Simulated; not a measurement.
Take KNbO3 (space group P4mm, No. 99; a = 3.975 Å, c = 4.108 Å) as the base.

It is then changed as follows: a hydrostatic pressure of 1.8 GPa.

The values are results of r2SCAN, no spin-orbit coupling, not measurements.

Base, band edges from the VBM (valence, conduction): A 0.00, 5.61; M -0.03, 4.74; R -0.31, 4.60; X -1.32, 2.86; Z -0.87, 2.10; Γ -0.91, 2.00 eV.

**Question.** Give the band edges at the high-symmetry points of the new zone, measured from its valence-band maximum.

**Answer.** 
```csv
point,valence edge (eV),conduction edge (eV)
Γ,-0.90,2.01
X,-1.23,2.77
M,-0.03,4.77
Z,-0.87,2.12
R,-0.26,4.66
A,0.00,5.72
```

The gap is 2.01 eV, indirect, A → Γ.

Load acts through the strain it causes; cell and atoms are relaxed under it. Stability against distortions was not tested. This is not the structure that KNbO3 has at room temperature and ambient pressure.
